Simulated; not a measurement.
Step 3 of the relaxation of O interstitial in rock-salt TiC, charge 0: positions (Å) and forces (eV/Å). All values below come from PBE, PAW (plane waves to 420 eV). 4×4×4 shifted k-points, no spin polarisation. The relaxation began from host sites. No random moves were made, so the site's symmetry is held. Other starts of this defect can end lower.

```
65
Lattice="8.6661 0.0000 0.0000 0.0000 8.6661 0.0000 0.0000 0.0000 8.6661" Properties=species:S:1:pos:R:3:forces:R:3 pbc="T T T"
Ti    -0.0359    -0.0359    -0.0359   -0.1221   -0.1221   -0.1221
Ti    -0.0359     2.2025     2.2025   -0.1221    0.1221    0.1221
Ti     2.2025    -0.0359     2.2025    0.1221   -0.1221    0.1221
Ti     2.2025     2.2025    -0.0359    0.1221    0.1221   -0.1221
C     -0.1426    -0.1426     2.3091    0.1080    0.1080   -0.1080
C     -0.1426     2.3091    -0.1426    0.1080   -0.1080    0.1080
C      2.3091    -0.1426    -0.1426   -0.1080    0.1080    0.1080
C      2.3091     2.3091     2.3091   -0.1080   -0.1080   -0.1080
Ti    -0.0189    -0.0189     4.3436    0.1570    0.1570    0.2285
Ti    -0.0189     2.1854     6.4889    0.1570   -0.1570   -0.2285
Ti     2.1854    -0.0189     6.4889   -0.1570    0.1570   -0.2285
Ti     2.1854     2.1854     4.3436   -0.1570   -0.1570    0.2285
C     -0.0155    -0.0155     6.4986    0.0099    0.0099    0.1145
C     -0.0155     2.1820     4.3340    0.0099   -0.0099   -0.1145
C      2.1820    -0.0155     4.3340   -0.0099    0.0099   -0.1145
C      2.1820     2.1820     6.4986   -0.0099   -0.0099    0.1145
Ti    -0.0189     4.3436    -0.0189    0.1570    0.2285    0.1570
Ti    -0.0189     6.4889     2.1854    0.1570   -0.2285   -0.1570
Ti     2.1854     4.3436     2.1854   -0.1570    0.2285   -0.1570
Ti     2.1854     6.4889    -0.0189   -0.1570   -0.2285    0.1570
C     -0.0155     4.3340     2.1820    0.0099   -0.1145   -0.0099
C     -0.0155     6.4986    -0.0155    0.0099    0.1145    0.0099
C      2.1820     4.3340    -0.0155   -0.0099   -0.1145    0.0099
C      2.1820     6.4986     2.1820   -0.0099    0.1145   -0.0099
Ti    -0.0045     4.3449     4.3449    0.0049   -0.0679   -0.0679
Ti    -0.0045     6.4877     6.4877    0.0049    0.0679    0.0679
Ti     2.1710     4.3449     6.4877   -0.0049   -0.0679    0.0679
Ti     2.1710     6.4877     4.3449   -0.0049    0.0679   -0.0679
C     -0.0071     4.3452     6.4874   -0.0122   -0.0029    0.0029
C     -0.0071     6.4874     4.3452   -0.0122    0.0029   -0.0029
C      2.1736     4.3452     4.3452    0.0122   -0.0029   -0.0029
C      2.1736     6.4874     6.4874    0.0122    0.0029    0.0029
Ti     4.3436    -0.0189    -0.0189    0.2285    0.1570    0.1570
Ti     4.3436     2.1854     2.1854    0.2285   -0.1570   -0.1570
Ti     6.4889    -0.0189     2.1854   -0.2285    0.1570   -0.1570
Ti     6.4889     2.1854    -0.0189   -0.2285   -0.1570    0.1570
C      4.3340    -0.0155     2.1820   -0.1145    0.0099   -0.0099
C      4.3340     2.1820    -0.0155   -0.1145   -0.0099    0.0099
C      6.4986    -0.0155    -0.0155    0.1145    0.0099    0.0099
C      6.4986     2.1820     2.1820    0.1145   -0.0099   -0.0099
Ti     4.3449    -0.0045     4.3449   -0.0679    0.0049   -0.0679
Ti     4.3449     2.1710     6.4877   -0.0679   -0.0049    0.0679
Ti     6.4877    -0.0045     6.4877    0.0679    0.0049    0.0679
Ti     6.4877     2.1710     4.3449    0.0679   -0.0049   -0.0679
C      4.3452    -0.0071     6.4874   -0.0029   -0.0122    0.0029
C      4.3452     2.1736     4.3452   -0.0029    0.0122   -0.0029
C      6.4874    -0.0071     4.3452    0.0029   -0.0122   -0.0029
C      6.4874     2.1736     6.4874    0.0029    0.0122    0.0029
Ti     4.3449     4.3449    -0.0045   -0.0679   -0.0679    0.0049
Ti     4.3449     6.4877     2.1710   -0.0679    0.0679   -0.0049
Ti     6.4877     4.3449     2.1710    0.0679   -0.0679   -0.0049
Ti     6.4877     6.4877    -0.0045    0.0679    0.0679    0.0049
C      4.3452     4.3452     2.1736   -0.0029   -0.0029    0.0122
C      4.3452     6.4874    -0.0071   -0.0029    0.0029   -0.0122
C      6.4874     4.3452    -0.0071    0.0029   -0.0029   -0.0122
C      6.4874     6.4874     2.1736    0.0029    0.0029    0.0122
Ti     4.3413     4.3413     4.3413    0.0948    0.0948    0.0948
Ti     4.3413     6.4912     6.4912    0.0948   -0.0948   -0.0948
Ti     6.4912     4.3413     6.4912   -0.0948    0.0948   -0.0948
Ti     6.4912     6.4912     4.3413   -0.0948   -0.0948    0.0948
C      4.3376     4.3376     6.4950   -0.0083   -0.0083    0.0083
C      4.3376     6.4950     4.3376   -0.0083    0.0083   -0.0083
C      6.4950     4.3376     4.3376    0.0083   -0.0083   -0.0083
C      6.4950     6.4950     6.4950    0.0083    0.0083    0.0083
O      1.0833     1.0833     1.0833    0.0000    0.0000    0.0000
```

The cell's energy here lies 0.034 eV above the relaxed end, reached after 6 steps.
